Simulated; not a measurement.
**InP: point defects**

Start from a 16-atom supercell of InP in the zinc blende structure (space group F-43m, No. 216; a = 5.960 Å) at its relaxed geometry.

One neutral defect a cell, atoms relaxed at fixed cell.

All numbers come from PBE/PAW, spin-orbit coupling left out.

```csv
variant,pressure,largest displacement of a host atom from its site in the perfect cell
perfect supercell,0.0 GPa,–
"B on a P site, symmetric start",-2.0 GPa,0.21 Å
"H interstitial (started 2.43 Å from the nearest host atom), symmetric start",0.2 GPa,0.05 Å
Sb on a P site,[?],[?]
```

**Question.** What belongs in the blanks?

**Answer.** 
- Sb on a P site, pressure: 2.6 GPa
- Sb on a P site, largest displacement of a host atom from its site in the perfect cell: 0.14 Å

In so small a cell the defect repeats every few ångströms: this is an ordered compound, not a dilute defect. The mesh was chosen for an insulator and is coarse for the gapless case. Defects with a symmetric start kept the site's symmetry and may sit on a saddle; the others started slightly shaken. Seeded moments were not kept for Sb on a P site.
